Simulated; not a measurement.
Take PtS2 in the CdI2 type structure (space group P-3m1, No. 164; a = 3.560 Å, c = 4.382 Å; layered; relaxed with 0.1 eV smearing) as the base. Axes: x lies along a and z along c of the hexagonal cell, with Pt at the origin and S at (2/3, 1/3, 0.271) and (1/3, 2/3, 0.729).

Method: PBEsol-D3(BJ), no SOC, earlier PAW set.

Base values:

```
Quantity  Value
--------  -----
Band gap   zero
```

Now apply this change: the cell is stretched by 0.32 % along y with no lateral relaxation; the atoms relax in the strained cell.

Q: Estimate the effect on the stress.

A: The stress (xx, yy, zz, yz, xz, xy; compression positive) is (-0.2, -0.8, -0.1, 0.1, 0.0, 0.0) GPa.

Q: Predict the new band gap.

A: The band gap is still zero.

Whether these cells are dynamically stable was not tested. The final runs are not spin-polarised. This method pulls the layers much closer together than in real PtS2, which is a semiconductor. The zero gap and the stress belong to this compressed stacking, not to the material at its measured spacing.
